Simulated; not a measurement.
**Report: wurtzite GaN (P6_3mc), hydrostatic pressure**

Cell and atoms are relaxed with PBEsol to each stress (compression positive); bands and masses by PBEsol with spin-orbit coupling, rigid bands (plane waves, PAW).

```xyz
4
Lattice="3.1826 0.0000 0.0000 -1.5913 2.7562 0.0000 0.0000 0.0000 5.1855" Properties=species:S:1:pos:R:3 pbc="T T T"
Ga     1.5913     0.9187     2.5885
Ga     0.0000     1.8375     5.1813
N      1.5913     0.9187     4.5415
N      0.0000     1.8375     1.9487
```

| stress (GPa) | ln(V/V₀) (%) | gap (eV) | mean mₑ* |
|---|---|---|---|
| -2.00 | 1.09 | 1.802 | 0.174 |
| 0 | 0 | 1.875 | 0.179 |
| 2.00 | -1.04 | 1.942 | 0.184 |
| 5.00 | -2.51 | 2.039 | 0.191 |
| 10.00 | -4.78 | 2.188 | 0.20 |

 Masses are conductivity masses at 300 K in electron masses, harmonic means over x, y and z.

**Question.** Estimate the bulk modulus from the two loads next to zero.

**Answer.** B ≈ −Δp/Δln V = 4.00 GPa/2.13 % = 188 GPa (PBEsol), a mean over this interval.

**Question.** How fast does the gap move on either side of zero load?

**Answer.** Under tension, (1.802 − 1.875) eV over -2.00 GPa = 36 meV/GPa, or about -6.7 eV per unit ln V; under compression, (1.942 − 1.875) eV over 2.00 GPa = 33 meV/GPa, or about -6.4 eV per unit ln V. The two slopes part by 3 meV/GPa; gaps are resolved to about 0.01 eV, which allows 10 meV/GPa, so these rows don't tell them apart.

Masses are those of dilute carriers in rigid bands with one relaxation time, without polarons. Third decimals of gaps are kept for the arithmetic. Every relaxation keeps the wurtzite phase (space group P6_3mc under this load), so a transition, a distortion that breaks the symmetry or fracture can't show.
